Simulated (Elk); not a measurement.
## Several settings converged on Cu (Fm-3m, 1 atom in the cell)

```
Cu
1.0
    0.00000     1.81042     1.81042
    1.81042     0.00000     1.81042
    1.81042     1.81042     0.00000
Cu
1
Direct
  0.00000   0.00000   0.00000
```

Base method: PBE, all-electron FP-LAPW, Elk's shipped species files, default APW+lo basis (Elk).

Base settings: xctype = 20; rgkmax = 7; stype = 3; swidth = 0.00367493 Ha; ngridk = 6 6 6.

**The density cutoff**

The mesh stays at the base's, so the ladder's end is converged at best in this setting alone.

Only quantities that move along the ladder and can be compared are tabulated.

| gmaxvr | free energy less the last step's (meV/atom) |
|---|---|
| 5.8 1/bohr | -4.39 |
| 6.5 1/bohr | -1.48 |
| 7.1 1/bohr | -1.30 |
| 8.2 1/bohr | -0.65 |
| 9.2 1/bohr | -0.28 |
| 10.1 1/bohr | -0.29 |
| 11.7 1/bohr | 0.00 |

Coarsest gmaxvr that holds the free energy within 2 meV/atom of the last step, with all finer ones: 6.5 1/bohr; the step before is off by 4.4 meV/atom.

**The setting lmaxapw**

The mesh stays at the base's, so the ladder's end is converged at best in this setting alone.

Only quantities that move along the ladder and can be compared are tabulated.

```csv
lmaxapw,free energy less the last step's (meV/atom)
6,-105.09
7,-28.71
9,-0.66
10,-0.07
12,0.00
14,0.00
```

Coarsest lmaxapw that holds the free energy within 2 meV/atom of the last step, with all finer ones: 9; the step before is off by 29 meV/atom.

On the base run: the starting cell has typed, rounded lattice constants, without a prior relaxation at this level. Its lattice was rescaled by up to half a per cent. Spin polarisation is off. Values depend on the basis (sphere radii, cutoffs, local orbitals), which need not be converged. Without a gap this mesh is coarse (it stands for a supercell whose shortest vector is 15 Å).

Left out of this page: 2 runs of the series outside the window shown, repeating another row's setting, or not comparable.
